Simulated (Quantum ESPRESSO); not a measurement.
Input and output of a self-consistent single point for CrO₂ (P4_2/mnm, 6 atoms in the cell) (Quantum ESPRESSO).

Method of the run: PBEsol, SSSP 1.1.2 efficiency (PBE) pseudopotentials (plane waves; Quantum ESPRESSO 7.5).

```
CrO2
1.0
    4.45328     0.00000     0.00000
    0.00000     4.45328     0.00000
    0.00000     0.00000     2.94303
Cr O
2 4
Direct
  0.00000   0.00000   0.50000
  0.50000   0.50000   0.00000
  0.19726   0.19726   0.00000
  0.80274   0.80274   0.00000
  0.30274   0.69726   0.50000
  0.69726   0.30274   0.50000
```
Moments meant for the start (each program seeds them in its own way; μB, in the order of the atoms Cr Cr O O O O): 3.0 3.0 0.0 0.0 0.0 0.0.

Reference input (self-consistent single point, DFT, PBE, plane waves, SSSP 1.1.2 efficiency (PBE) pseudopotentials): ecutwfc = 55 Ry; ecutrho = 440 Ry; occupations = smearing; smearing = gaussian; degauss = 0.019992 Ry; nspin = 2; potentials = {Cr: cr_pbe_v1.5.uspp.F.UPF, O: O.pbe-n-kjpaw_psl.0.1.UPF}; K_POINTS = automatic 5 5 7 0 0 0; conv_thr = 1e-10 Ry; mixing_beta = 0.4. This run's input differs from it in these lines:

```diff
@@ -21,2 +21,3 @@
     starting_magnetization(1) = 0.214
+    input_dft = 'pbesol'
 /
```

Output (repeated stretches shortened):

```
     Self-consistent Calculation

     iteration #  1     ecut=    55.00 Ry     beta= 0.40

     negative rho (up, down):  9.359E-04 2.706E-03

     total energy              =    -514.29956173 Ry
     estimated scf accuracy    <       3.47593143 Ry

     total magnetization       =     4.00 Bohr mag/cell
     absolute magnetization    =     4.16 Bohr mag/cell

     iteration #  2     ecut=    55.00 Ry     beta= 0.40

     negative rho (up, down):  6.602E-04 1.548E-03

     total energy              =    -513.35727969 Ry
     estimated scf accuracy    <      13.85840709 Ry

     total magnetization       =     2.35 Bohr mag/cell
   [... lines left out ...]

     total magnetization       =     4.00 Bohr mag/cell
     absolute magnetization    =     4.71 Bohr mag/cell

     iteration # 17     ecut=    55.00 Ry     beta= 0.40

     negative rho (up, down):  2.686E-06 6.149E-03

     Magnetic moment per site  (integrated on atomic sphere of radius R)
     atom   1 (R=0.177)  charge= 10.5923  magn=  1.7534
     atom   2 (R=0.177)  charge= 10.5923  magn=  1.7534
     atom   3 (R=0.177)  charge=  5.2502  magn= -0.0768
     atom   4 (R=0.177)  charge=  5.2502  magn= -0.0768
     atom   5 (R=0.177)  charge=  5.2502  magn= -0.0768
     atom   6 (R=0.177)  charge=  5.2502  magn= -0.0768
     End of self-consistent calculation

     the Fermi energy is    10.3291 ev

!    total energy              =    -515.53428762 Ry
     estimated scf accuracy    <          4.4E-11 Ry
     smearing contrib. (-TS)   =      -0.00473485 Ry
     internal energy E=F+TS    =    -515.52955276 Ry

     total magnetization       =     4.00 Bohr mag/cell
     absolute magnetization    =     4.71 Bohr mag/cell

     convergence has been achieved in  17 iterations

     negative rho (up, down):  2.686E-06 6.149E-03

     Forces acting on atoms (cartesian axes, Ry/au):

     atom    1 type  1   force =     0.00000000    0.00000000    0.00000000
     atom    2 type  1   force =     0.00000000    0.00000000    0.00000000
     atom    3 type  2   force =    -0.00544897   -0.00544897    0.00000000
   [... lines left out ...]
     Total force =     0.015412     Total SCF correction =     0.000002
   [... lines left out ...]

     negative rho (up, down):  2.686E-06 6.149E-03
          total   stress  (Ry/bohr**3)                   (kbar)     P=     -115.70
  -0.00070314   0.00000000   0.00000000         -103.44        0.00        0.00
   0.00000000  -0.00070314   0.00000000            0.00     -103.44        0.00
   0.00000000   0.00000000  -0.00095319            0.00        0.00     -140.22

   JOB DONE.
```

The run converged in 17 iterations. Against the reference run the pressure goes from -3.23 to -11.57 GPa, the largest force goes from 0.127 to 0.198 eV/Å and the size of the net moment stays at 0.67 μB/atom.

The starting cell comes from a database of computed structures (which also holds hypothetical and non-ambient phases and stackings), without a prior relaxation at this level. Its lattice was rescaled by a random factor within 2.5 % of one. The magnetic order is the one reached from the typed start; others were not searched systematically. With a pressure of about -12 GPa the cell is away from its equilibrium volume at this level.
